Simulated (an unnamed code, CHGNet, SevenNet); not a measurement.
**How the lattice parameter a of SnSe (Fm-3m, No. 225, 2 atoms in the cell; start COD 9008725; the formula has other measured phases) moves with the method**

No measured value is used here.

| level (code) | value (Å) |
|---|---|
| CHGNet-r²SCAN | 6.026 |
| SevenNet-0 | 6.059 |
| SevenNet-l3i5 | 6.061 |
| LDA (unnamed code) | 5.897 |
| PBE (unnamed code) | 6.061 |
| PBEsol (unnamed code) | 5.949 |
| PBE-D3(BJ) (unnamed code) | 5.977 |
| r²SCAN (unnamed code) | 6.019 |
| r²SCAN+rVV10 (unnamed code) | 5.986 |

All levels: the cell has the full rock-salt symmetry of the start, and no distorted cell was tried, so it can be a saddle point above a distorted one. PBE-D3(BJ): a distance lies near a switch of the dispersion term, which can move the cell. Cutoffs differ between the levels. The unnamed code's density-functional and Hartree–Fock values are scalar-relativistic unless marked +SOC, with PAW data made under PBE.

Machine-learned potentials (CHGNet-r²SCAN, SevenNet-0, SevenNet-l3i5) are trained on DFT data: a solid inside that data is no test of them.

The unnamed code is a first-principles code.
